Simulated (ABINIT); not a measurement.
Input and output of a self-consistent single point for ZrNi5 (F-43m, 6 atoms in the cell) (ABINIT)

Computed with PBEsol, norm-conserving pseudopotentials (PseudoDojo nc-sr-04 PBEsol standard) (plane waves; ABINIT).

This input was run:

```
# ZrNi5, PseudoDojo nc-sr-04 PBEsol standard
pp_dirpath "./"
pseudos "Zr.upf, Ni.upf"
acell 3*1.0 Angstrom
rprim
         0.0000000000    3.2460430000    3.2460430000
         3.2460430000    0.0000000000    3.2460430000
         3.2460430000    3.2460430000   -0.0000000000
natom 6
ntypat 2
znucl 40 28
typat 1 2 2 2 2 2
xred
         0.0000000000    0.0000000000    0.0000000000
         0.2500000000    0.2500000000    0.2500000000
         0.6234700000    0.6234700000    0.6234700000
         0.1295900000    0.6234700000    0.6234700000
         0.6234700000    0.6234700000    0.1295900000
         0.6234700000    0.1295900000    0.6234700000
ecut 49 Ha
nsppol 2
spinat
      0 0 0
      0 0 2
      0 0 0
      0 0 0
      0 0 0
      0 0 0
occopt 7
tsmear 0.272 eV
nband 65
kptopt 1
ngkpt 6 6 6
nshiftk 1
shiftk 0 0 0
nstep 60
toldfe 1.0e-09
prtwf 0
prtden 0
prtvol 1
enunit 1
```

Output, abridged:

```
 Symmetries : space group F-4 3 m (#216); Bravais cF (face-center cubic)

 -outvars: echo values of preprocessed input variables --------
            acell      1.8897261329E+00  1.8897261329E+00  1.8897261329E+00 Bohr
             ecut      4.90000000E+01 Hartree
           enunit           1
              ixc     -116133
         kptrlatt        6    0    0      0    6    0      0    0    6
          kptrlen      5.20498384E+01
            natom           6
            nband          65
            ngfft          60      60      60
             nkpt          16
           nspden           2
           nsppol           2
            nstep          60
             nsym          24
           ntypat           2
           occopt           7
            rprim      0.0000000000E+00  3.2460430000E+00  3.2460430000E+00
                       3.2460430000E+00  0.0000000000E+00  3.2460430000E+00
                       3.2460430000E+00  3.2460430000E+00 -0.0000000000E+00
          spgroup         216
           spinat      0.0000000000E+00  0.0000000000E+00  0.0000000000E+00
                       0.0000000000E+00  0.0000000000E+00  2.0000000000E+00
                       0.0000000000E+00  0.0000000000E+00  0.0000000000E+00
                       0.0000000000E+00  0.0000000000E+00  0.0000000000E+00
                       0.0000000000E+00  0.0000000000E+00  0.0000000000E+00
                       0.0000000000E+00  0.0000000000E+00  0.0000000000E+00
           toldfe      1.00000000E-09 Hartree
           tsmear      9.99581651E-03 Hartree
            typat      1  2  2  2  2  2
             xred      0.0000000000E+00  0.0000000000E+00  0.0000000000E+00
                       2.5000000000E-01  2.5000000000E-01  2.5000000000E-01
                       6.2347000000E-01  6.2347000000E-01  6.2347000000E-01
                       1.2959000000E-01  6.2347000000E-01  6.2347000000E-01
                       6.2347000000E-01  6.2347000000E-01  1.2959000000E-01
                       6.2347000000E-01  1.2959000000E-01  6.2347000000E-01
            znucl       40.00000   28.00000

== DATASET  1 ==================================================================

 Real(R)+Recip(G) space primitive vectors, cartesian coordinates (Bohr,Bohr^-1):
 R(1)=  0.0000000  6.1341323  6.1341323  G(1)= -0.0815111  0.0815111  0.0815111
 R(2)=  6.1341323  0.0000000  6.1341323  G(2)=  0.0815111 -0.0815111  0.0815111
 R(3)=  6.1341323  6.1341323  0.0000000  G(3)=  0.0815111  0.0815111 -0.0815111
 Unit cell volume ucvol=  4.6162509E+02 bohr^3
 Angles (23,13,12)=  6.00000000E+01  6.00000000E+01  6.00000000E+01 degrees

 getcut: wavevector=  0.0000  0.0000  0.0000  ngfft=  60  60  60
         ecut(hartree)=     49.000   => boxcut(ratio)=   2.19493

12 -116133 2 -1 1604                          pspcod,pspxc,lmax,lloc,mmax
     nproj     2     2     2

12 -116133 2 -1 1356                          pspcod,pspxc,lmax,lloc,mmax
     nproj     2     2     2

   1.19081409E+04                                ecore*ucvol(ha*bohr**3)

_setup2: Arith. and geom. avg. npw (full set) are    7556.199    7556.180

--- !BeginCycle
solver: {iscf: 7, nstep: 60, nline: 4, wfoptalg: 0, }
tolerances: {toldfe: 1.00E-09, }
...

     iter   Etot(hartree)     deltaE(h) residm    vres2    magn
 ETOT  1  -886.96844199911    -8.87E+02 4.30E-01 3.28E+03 0.551
 ETOT  2  -885.79192696331     1.18E+00 5.28E-02 5.10E+04 0.007
 ETOT  3  -888.29937147237    -2.51E+00 1.45E-02 1.18E+04 0.131
 ETOT  4  -888.46329873169    -1.64E-01 1.46E-02 8.07E+03 0.123
 ETOT  5  -888.72367818717    -2.60E-01 3.45E-03 3.32E+03 0.230
 ETOT  6  -888.89959418237    -1.76E-01 3.26E-03 5.07E+02 0.411
   [... 12 lines left out ...]
 ETOT 19  -888.92550333832    -5.67E-08 1.85E-05 7.57E-05 0.002
 ETOT 20  -888.92550333986    -1.54E-09 2.70E-05 8.59E-05 0.000
 ETOT 21  -888.92550334463    -4.77E-09 1.17E-05 3.27E-06 0.000
 ETOT 22  -888.92550334512    -4.89E-10 1.68E-05 3.03E-07 0.000
 ETOT 23  -888.92550334537    -2.48E-10 7.32E-06 2.46E-07 0.000

 At SCF step   23, etot is converged :
  for the second time, diff in etot=  2.478E-10 < toldfe=  1.000E-09

 Cartesian components of stress tensor (hartree/bohr^3)
  sigma(1 1)= -4.33418020E-04  sigma(3 2)=  0.00000000E+00
  sigma(2 2)= -4.33418020E-04  sigma(3 1)=  0.00000000E+00
  sigma(3 3)= -4.33418020E-04  sigma(2 1)=  0.00000000E+00

 Integrated electronic and magnetization densities in atomic spheres:
 Radius=ratsph(iatom), smearing ratsm=  0.0000. Diff(up-dn)=approximate z local magnetic moment.
 Atom    Radius    up_density   dn_density  Total(up+dn)  Diff(up-dn)
    1   2.00000     4.201615     4.201612      8.403227     0.000003
    2   2.00000     8.165597     8.165868     16.331466    -0.000271
    3   2.00000     8.254096     8.254087     16.508183     0.000009
    4   2.00000     8.254096     8.254087     16.508183     0.000009
    5   2.00000     8.254096     8.254087     16.508183     0.000009
    6   2.00000     8.254096     8.254087     16.508183     0.000009
  Sum:             45.383597    45.383827     90.767424    -0.000231
 Total magnetization (from the atomic spheres):            -0.000231
 Total magnetization (exact up - dn):                      -0.000212

 ----iterations are completed or convergence reached----

 reduced coordinates (array xred) for    6 atoms
       0.000000000000      0.000000000000      0.000000000000
       0.250000000000      0.250000000000      0.250000000000
       0.623470000000      0.623470000000      0.623470000000
       0.129590000000      0.623470000000      0.623470000000
       0.623470000000      0.623470000000      0.129590000000
       0.623470000000      0.129590000000      0.623470000000
 cartesian forces (eV/Angstrom) at end:
    1      0.00000000000000    -0.00000000000000    -0.00000000000000
    2      0.00000000000000    -0.00000000000000     0.00000000000000
    3      0.15662940101741     0.15662940101741     0.15662940101741
    4      0.15662940101741    -0.15662940101741    -0.15662940101741
    5     -0.15662940101741    -0.15662940101741     0.15662940101741
    6     -0.15662940101741     0.15662940101741    -0.15662940101741
 frms,max,avg= 1.2788737E-01 1.5662940E-01   0.000E+00  0.000E+00  0.000E+00 e/A
 length scales=  1.889726132886  1.889726132886  1.889726132886 bohr
              =  1.000000000000  1.000000000000  1.000000000000 angstroms
 Fermi (or HOMO) energy (eV) =  12.73756   Average Vxc (eV)= -14.14710
 Eigenvalues (   eV  ) for nkpt=  16  k points, SPIN UP:
 kpt#   1, nband= 65, wtk=  0.00463, kpt=  0.0000  0.0000  0.0000 (reduced coord)
 -90.29297  -90.22584  -90.22584  -90.22584  -89.62470  -51.23926  -50.92721  -50.92721
 -50.92721  -50.76009  -50.76009  -50.67195  -50.67195  -50.67195  -50.60850  -50.60850
 -50.60850  -50.14791  -50.14791  -50.14791  -35.41248  -13.57750  -13.57750  -13.57750
   [... 6 lines left out ...]
 prteigrs : prtvol=0 or 1, do not print more k-points.

 Eigenvalues (   eV  ) for nkpt=  16  k points, SPIN DOWN:
 kpt#   1, nband= 65, wtk=  0.00463, kpt=  0.0000  0.0000  0.0000 (reduced coord)
 -90.29293  -90.22580  -90.22580  -90.22580  -89.62507  -51.23922  -50.92716  -50.92716
 -50.92716  -50.76005  -50.76005  -50.67191  -50.67191  -50.67191  -50.60846  -50.60846
 -50.60846  -50.14829  -50.14829  -50.14829  -35.41247  -13.57750  -13.57750  -13.57750
   [... 6 lines left out ...]
 prteigrs : prtvol=0 or 1, do not print more k-points.

--- !EnergyTerms
comment             : Components of total free energy in Hartree
kinetic             :  4.08836476416421E+02
hartree             :  2.60739574955426E+02
xc                  : -1.16305345161329E+02
Ewald energy        : -5.82607279997127E+02
psp_core            :  2.57961300143008E+01
local_psp           : -7.58221942927354E+02
non_local_psp       : -1.27154315764148E+02
internal            : -8.88916702463810E+02
'-kT*entropy'       : -8.80088155618183E-03
total_energy        : -8.88925503345366E+02
total_energy_eV     : -2.41888930944745E+04
band_energy         : -7.40066336843728E+01
...

-Cartesian components of stress tensor (GPa)         [Pressure=  1.2752E+01 GPa]
- sigma(1 1)= -1.27515963E+01  sigma(3 2)=  0.00000000E+00
- sigma(2 2)= -1.27515963E+01  sigma(3 1)=  0.00000000E+00
- sigma(3 3)= -1.27515963E+01  sigma(2 1)=  0.00000000E+00

 Calculation completed.
```

The run converged in 23 iterations.

The starting cell comes from a database of computed structures (which also holds hypothetical and non-ambient phases and stackings), without a prior relaxation at this level. Its lattice was rescaled by a random factor within 2.5 % of one. The starting moments vanished: the run ended non-magnetic, which need not be the lowest state. With a pressure of about 13 GPa the cell is away from its equilibrium volume at this level.

Cost on one core of a shared machine: roughly 20 min.
